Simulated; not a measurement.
Reference: Zr (P6_3/mmc), PBEsol, rigid bands (plane waves, PAW, scalar-relativistic); axes and stresses refer to this cell.

```xyz
2
Lattice="3.1883 0.0000 0.0000 -1.5941 2.7611 0.0000 0.0000 0.0000 5.1076" Properties=species:S:1:pos:R:3 pbc="T T T"
Zr     0.0000     1.8407     1.2769
Zr     1.5941     0.9204     3.8307
```

The root-mean-square Fermi velocity is 3.9 ×10⁵ m/s, the drude plasma energy is 4.2 eV and the density of states at the Fermi level per atom is 1.00 states/eV.

```
Change                                                  root-mean-square Fermi velocity  Drude plasma energy  density of states at the Fermi level per atom
------------------------------------------------------  -------------------------------  -------------------  ---------------------------------------------
biaxial stress xx = yy = -1 GPa (compression positive)                       (withheld)               4.2 eV                                     (withheld)
biaxial stress xx = yy = -2 GPa (compression positive)                       (withheld)               4.1 eV                                 0.94 states/eV
biaxial stress xx = yy = 1 GPa (compression positive)                      3.8 ×10⁵ m/s           (withheld)                                 1.02 states/eV
uniaxial stress zz = 1 GPa (compression positive)                          3.9 ×10⁵ m/s               4.2 eV                                 0.98 states/eV
uniaxial stress zz = 2 GPa (compression positive)                          4.0 ×10⁵ m/s               4.2 eV                                 0.96 states/eV
```

What belongs in the gaps?


- biaxial stress xx = yy = -1 GPa (compression positive), root-mean-square Fermi velocity: 3.9 ×10⁵ m/s
- biaxial stress xx = yy = -1 GPa (compression positive), density of states at the Fermi level per atom: 0.97 states/eV
- biaxial stress xx = yy = -2 GPa (compression positive), root-mean-square Fermi velocity: 4.0 ×10⁵ m/s
- biaxial stress xx = yy = 1 GPa (compression positive), Drude plasma energy: 4.2 eV

Metals at this level; values at 300 K, both spins, means over directions. As a rough test of the mesh, the Fermi surface's area from every second k point differs by up to 13 %. Spin-orbit coupling is left out unless a row names it. Stresses and pressures are the targets of the relaxation.  The structure type is held under load, also where the real crystal would transform.
